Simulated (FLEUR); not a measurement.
Worked example: self-consistent single point of ZnHg3 (Fm-3m, 4 atoms in the cell) in FLEUR.

Level of theory: PBEsol, all-electron FLAPW (FLEUR), scalar-relativistic valence with spin-orbit coupling in second variation (FLEUR).

```
ZnHg3
1.0
    0.00000     3.67772     3.67772
    3.67772     0.00000     3.67772
    3.67772     3.67772     0.00000
Zn Hg
1 3
Direct
  0.00000   0.00000   0.00000
  0.25000   0.25000   0.25000
  0.75000   0.75000   0.75000
  0.50000   0.50000   0.50000
```

Reference input (self-consistent single point, DFT, PBEsol, all-electron FLAPW (FLEUR), scalar-relativistic valence): Kmax = 3.8 1/bohr; GmaxXC = 13.3 1/bohr; xcFunctional = PBEs; jspins = 1; l_soc = F; mode = gauss; fermiSmearingEnergy = 0.00734986 Htr; mesh (inpgen div1-3) = 8 8 8; inpgen gamma flag = true; Gmax = 13.3 1/bohr; numbands = 0; maxIterBroyd = 15. This run's input differs from it in these lines:

```diff
@@ -18,2 +18,3 @@
 &kpt div1=8 div2=8 div3=8 gamma=t /
+&soc 0.0 0.0 /
 &end /
@@ -31,5 +32,5 @@
       <magnetism jspins="1"/>
-      <soc l_soc="F" theta="0.0" phi="0.0" spav="F"/>
+      <soc l_soc="T" theta="0.0" phi="0.0" spav="F"/>
       <expertModes spex="0" secvar="F"/>
-      <geometryOptimization l_f="T" forcealpha="1.0" forcemix="BFGS" epsdisp="0.00001" epsforce="0.00001"/>
+      <geometryOptimization l_f="F" forcealpha="1.0" forcemix="BFGS" epsdisp="0.00001" epsforce="0.00001"/>
       <ldaU l_linMix="F" mixParam="0.05" spinf="1.0"/>
```

Output (repeated stretches shortened):

```
 Iteration:     1   Distance:      13.85421043 me/bohr^3
 Iteration:     2   Distance:      12.73213820 me/bohr^3
 Iteration:     3   Distance:       5.61110292 me/bohr^3
 Iteration:     4   Distance:       1.16665824 me/bohr^3
 Iteration:     5   Distance:       0.87113921 me/bohr^3
   [... 13 lines left out ...]
 Iteration:    19   Distance:       0.00002838 me/bohr^3
 Iteration:    20   Distance:       0.00001924 me/bohr^3
 Iteration:    21   Distance:       0.00001371 me/bohr^3
 Iteration:    22   Distance:       0.00000832 me/bohr^3
 Run finished successfully
 Stop message:
   all done

[file out, last iteration]
             iter=     22
[...]
          total density-effective poten   -1.0723356735E+05
          total charge density-energy d   -1.1749059863E+03
 Updated energy parameters for spin:           1
[...]
 fermi energy and band-weighting factors:
   [... 23 lines left out ...]

[...]
FERMIE:
          first approx. to ef    (T=0)  :   0.232885 htr   (energy of the highest occ. eigenvalue)
          number of occ. states  (T=0)  :       5156
          first approx. to seigv (T=0)  : -73.359862 htr
          sum of weights of occ. states :  66.011719
          sum of semicore charge        :   0.000000 e
          fermi energy=   0.23635 har   work function=  -6.43144 ev
          number of valence electrons= 132.00000
   [... lines left out ...]
     k-point=    7
   [... 10 lines left out ...]
     k-point=    8
   [... 10 lines left out ...]
     k-point=    9
   [... 10 lines left out ...]
     k-point=   10
   [... 10 lines left out ...]
     k-point=   11
   [... 10 lines left out ...]
     k-point=   12
   [... 10 lines left out ...]
     k-point=   13
   [... 10 lines left out ...]
     k-point=   14
   [... 10 lines left out ...]
     k-point=   15
   [... 10 lines left out ...]
```

The run converged in 22 iterations. 

The starting cell comes from a database of computed structures (which also holds hypothetical and non-ambient phases and stackings), without a prior relaxation at this level. Its lattice was rescaled by a random factor within 2.5 % of one. Values depend on the basis (sphere radii, cutoffs, local orbitals), which need not be converged.

Cost on one core of a shared machine: roughly 9 min.
